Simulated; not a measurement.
The cell is built on a prototype and need not be the phase stable at ambient conditions.

Given:

```
CELL_PARAMETERS angstrom
      3.22816     0.00000     0.00000
      0.00000     4.56530     0.00000
      1.61408     2.28265     1.61408
ATOMIC_POSITIONS crystal
  S  0.00000 0.00000 0.00000
  Be 0.00000 0.50000 0.00000
```

Space group of this cell: Fm-3m, rock salt. The cell was relaxed by PBE-D3(BJ); by r2SCAN its mean pressure is 5.4 GPa.

Transport runs along the normal of the first two printed cell vectors.

The gap is the functional's own. No spin-orbit coupling. Mid-gap values are interpolated on the energy grid.

**Question.** State the band gap and the smallest decay constant κ at mid-gap according to r2SCAN.

**Answer.** Gap 1.37 eV on a 18×18×18 mesh; κ = 0.168 1/Å, at (0.300, 0.000) of the in-plane reciprocal vectors. At the zone centre, at the nearest computed energy, the slowest state has κ = 0.19 1/Å.
